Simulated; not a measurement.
# A computed series for ZnSiP2: response to strain

Take ZnSiP2 in the chalcopyrite structure (space group I-42d, No. 122; a = 5.419 Å, c = 10.539 Å) as the base. Axes: x, y, z lie along a, b, c of the conventional cell.

Strains are applied to the cell and any free atomic positions relax; under biaxial strain the out-of-plane vector relaxes too; under stress the whole cell relaxes.

Computed with PBE/PAW, without spin-orbit coupling.

```tsv
change	band gap	volume per atom	gap character
base	1.36 eV	19.34 Å³	direct at Γ
biaxial strain −3.56 %, plane normal [001], relaxed out of plane	1.22 eV	18.56 Å³	indirect, Γ → M–S (33 % along)
isotropic strain +3.93 %	1.49 eV	21.71 Å³	direct at Γ
uniaxial strain ε_xx = +5.37 %	1.31 eV	20.38 Å³	direct at Γ
uniaxial strain ε_zz = −2.25 %	1.15 eV	18.91 Å³	direct at Γ
uniaxial strain ε_zz = −0.49 %	1.31 eV	19.25 Å³	direct at Γ
tensor shear ε_xy = +1.74 %	1.26 eV	19.34 Å³	direct at Γ
uniaxial stress, 8 GPa compression along z	0.25 eV	18.64 Å³	indirect, Γ → k = (0.111, 0.111, -0.111) in the run's primitive reciprocal basis
```

Beyond what the load breaks, stability against distortions was not tested. The zero or small gap of ZnSiP2 under uniaxial stress, 8 GPa compression along z can change with the level of theory. k-point labels follow each cell's own Brillouin zone.
